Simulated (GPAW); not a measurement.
**Worked example: self-consistent single point of YNiBC (P4/nmm, 8 atoms in the cell) in GPAW**

Computed with LDA (Perdew-Wang 92), GPAW PAW datasets LDA (gpaw-data 1.0.1) (plane waves; GPAW).

The input file:

```python
from ase import Atoms
from ase.dft.kpoints import monkhorst_pack
from ase.units import GPa
from gpaw import GPAW, PW

atoms = Atoms(['Y', 'Y', 'Ni', 'Ni', 'B', 'B', 'C', 'C'],
              cell=[[3.544456, 0.000000, 0.000000],
                    [0.000000, 3.544456, 0.000000],
                    [0.000000, 0.000000, 7.447747]],
              scaled_positions=[[0.500000, 0.000000, 0.834840],
                                [0.000000, 0.500000, 0.165160],
                                [0.500000, 0.500000, 0.500000],
                                [0.000000, 0.000000, 0.500000],
                                [0.000000, 0.500000, 0.643720],
                                [0.500000, 0.000000, 0.356280],
                                [0.500000, 0.000000, 0.158100],
                                [0.000000, 0.500000, 0.841900]],
              pbc=True)

calc = GPAW(mode=PW(900),
            xc='LDA',
            kpts=monkhorst_pack((7, 7, 4)) + [0.5 / 7, 0.5 / 7, 0],
            occupations={'name': 'methfessel-paxton', 'width': 0.1, 'order': 0},
            nbands=-14,
            convergence={'density': 1e-05},
            symmetry={'symmorphic': False, 'tolerance': 0.0005},
            maxiter=120)

atoms.calc = calc

energy = atoms.get_potential_energy()
print('Energy (eV):', round(energy, 6))
forces = atoms.get_forces()
print('Forces (eV/Ang):')
print(forces.round(5))
stress = atoms.get_stress()
print('Stress (GPa, Voigt):', (stress / GPa).round(4))
```

The program printed (abridged):

```
Input parameters:
  convergence: {density: 1e-05}
  kpts: [[-0.35714286 -0.35714286 -0.375     ],
         [-0.35714286 -0.35714286 -0.125     ],
         [-0.35714286 -0.35714286  0.125     ],
         ...,
         [ 0.5         0.5        -0.125     ],
         [ 0.5         0.5         0.125     ],
         [ 0.5         0.5         0.375     ]]
  maxiter: 120
  mode: {ecut: 900.0000000000001,
         name: pw}
  nbands: -14
  occupations: {name: methfessel-paxton,
                order: 0,
                width: 0.1}
  symmetry: {symmorphic: False,
             tolerance: 0.0005}

species:
  Y:
    name: Yttrium
    Z: 39.0
    valence: 11
    core: 28
    charge: 0.0
    file: Y.LDA.gz

    # Using partial waves for Y as LCAO basis

  Ni:
    name: Nickel
    Z: 28.0
    valence: 16
    core: 12
    charge: 0.0
    file: Ni.LDA.gz

    # Using partial waves for Ni as LCAO basis

  B:
    name: Boron
    Z: 5.0
    valence: 3
    core: 2
    charge: 0.0
    file: B.LDA.gz

    # Using partial waves for B as LCAO basis

  C:
    name: Carbon
    Z: 6.0
    valence: 4
    core: 2
    charge: 0.0
    file: C.LDA.gz

    # Using partial waves for C as LCAO basis

Reference energy: -269939.798230  # eV

Spin-paired calculation

Convergence criteria:
 Maximum [total energy] change in last 3 cyles: 0.0005 eV / valence electron
 Maximum integral of absolute [dens]ity change: 1e-05 electrons / valence electron
 Maximum integral of absolute [eigenst]ate change: 4e-08 eV^2 / valence electron
 Maximum number of scf [iter]ations: 120

Symmetries present (total): 16
Symmetries with fractional translations: 8
196 k-points: 7 x 7 x 4 Monkhorst-Pack grid + [1/14,1/14,0.000000]
20 k-points in the irreducible part of the Brillouin zone
       k-points in crystal coordinates                weights
   0:     0.07142857    0.07142857    0.12500000          8/196
   1:     0.07142857    0.07142857    0.37500000          8/196
   2:     0.21428571    0.07142857    0.12500000         16/196
   [... 7 lines left out ...]
          ...
  19:     0.50000000    0.50000000    0.37500000          2/196

Wave functions: Plane wave expansion
  Cutoff energy: 900.000 eV
  Number of coefficients (min, max): 5712, 5760
  Pulay-stress correction: 0.000000 eV/Ang^3 (de/decut=0.000000)

Occupation numbers: Methfessel-Paxton:
  width: 0.1000  # eV
  order: 0

Eigensolver

Densities:
  Coarse grid: 28*28*54 grid
  Fine grid: 56*56*108 grid
  Total Charge: 0.000000

Density mixing:
  Method: separate
  Backend: pulay
  Linear mixing parameter: 0.05
  old densities: 5
  Damping of long wavelength oscillations: 50

Hamiltonian:
  XC and Coulomb potentials evaluated on a 56*56*108 grid
  External potential:
    NoExternalPotential

Number of atoms: 8
Number of atomic orbitals: 66
Number of bands in calculation: 48
Number of valence electrons: 68
Bands to converge: occupied

Density initialized from atomic densities
  48 bands from LCAO basis set

Atomic positions and initial magnetic moments

Positions:
   0 Y      1.772228    0.000000    6.217677    ( 0.0000,  0.0000,  0.0000)
   1 Y      0.000000    1.772228    1.230070    ( 0.0000,  0.0000,  0.0000)
   2 Ni     1.772228    1.772228    3.723873    ( 0.0000,  0.0000,  0.0000)
   3 Ni     0.000000    0.000000    3.723873    ( 0.0000,  0.0000,  0.0000)
   4 B      0.000000    1.772228    4.794264    ( 0.0000,  0.0000,  0.0000)
   5 B      1.772228    0.000000    2.653483    ( 0.0000,  0.0000,  0.0000)
   6 C      1.772228    0.000000    1.177489    ( 0.0000,  0.0000,  0.0000)
   7 C      0.000000    1.772228    6.270258    ( 0.0000,  0.0000,  0.0000)

Unit cell:
           periodic     x           y           z      points  spacing
  1. axis:    yes    3.544456    0.000000    0.000000    28     0.1266
  2. axis:    yes    0.000000    3.544456    0.000000    28     0.1266
  3. axis:    yes    0.000000    0.000000    7.447747    54     0.1379

  Lengths:   3.544456   3.544456   7.447747
  Angles:   90.000000  90.000000  90.000000

Effective grid spacing dv^(1/3) = 0.1303

     iter     time        total  log10-change:
                         energy   eigst   dens
iter:   1 --:--:--   -71.701005
iter:   2 --:--:--   -70.540117   -0.42  -1.09
iter:   3 --:--:--   -67.533612   -0.59  -1.15
iter:   4 --:--:--   -67.329625   -1.25  -1.51
iter:   5 --:--:--   -67.336180   -1.90  -1.64
iter:   6 --:--:--   -67.361757c  -1.92  -1.70
iter:   7 --:--:--   -67.336421c  -2.78  -2.00
iter:   8 --:--:--   -67.330018c  -2.72  -2.22
iter:   9 --:--:--   -67.323659c  -3.27  -2.43
iter:  10 --:--:--   -67.321465c  -4.12  -2.57
iter:  11 --:--:--   -67.319959c  -3.86  -2.70
   [... 7 lines left out ...]
iter:  19 --:--:--   -67.319956c  -6.23  -3.62
iter:  20 --:--:--   -67.319948c  -6.70  -3.96
iter:  21 --:--:--   -67.319943c  -6.68  -4.02
iter:  22 --:--:--   -67.319942c  -7.04  -4.12
iter:  23 --:--:--   -67.319942c  -7.26  -4.22
iter:  24 --:--:--   -67.319940c  -8.03c -4.63
iter:  25 --:--:--   -67.319939c  -8.43c -4.93
iter:  26 --:--:--   -67.319939c  -9.33c -5.07c

Converged after 26 iterations.

Dipole moment: (-0.000000, -0.000000, -0.000000) |e|*Ang

Energy contributions relative to reference atoms: (reference = -269939.798230)

Kinetic:        +49.613349
Potential:      -42.091427
External:        +0.000000
XC:             -74.475169
Entropy (-ST):   -0.009794
Local:           -0.361795
SIC:             +0.000000
--------------------------
Free energy:    -67.324836
Extrapolated:   -67.319939

Showing only first 2 kpts
 Kpt  Band  Eigenvalues  Occupancy
  0    32      8.40685    2.00000
  0    33      9.25498    0.00000
  0    34      9.37738    0.00000
  0    35      9.68592    0.00000

  1    32      8.38543    2.00000
  1    33      8.82156    0.65621
  1    34      9.47706    0.00000
  1    35     10.05923    0.00000

Fermi level: 8.79009

No gap
No difference between direct/indirect transitions
Energy (eV): -67.319939

Forces in eV/Ang:
  0 Y     0.00000    0.00000   -0.11144
  1 Y     0.00000    0.00000    0.11144
  2 Ni    0.00000    0.00000    0.00000
  3 Ni    0.00000    0.00000    0.00000
  4 B     0.00000    0.00000   -0.35030
  5 B     0.00000    0.00000    0.35030
  6 C     0.00000    0.00000   -0.40182
  7 C     0.00000    0.00000    0.40182

Stress tensor:
     0.025554     0.000000    -0.000000
     0.000000     0.025554     0.000000
    -0.000000     0.000000     0.008739
Stress (GPa, Voigt): [ 4.0942  4.0942  1.4001  0.     -0.      0.    ]
```

The run converged in 26 iterations. GPAW prints stress with tension positive.

The starting cell comes from a database of computed structures (which also holds hypothetical and non-ambient phases and stackings), without a prior relaxation at this level. Its lattice was rescaled by a random factor within 2.5 % of one. Spin polarisation is off.

Cost on one core of a shared machine: roughly 2 min.
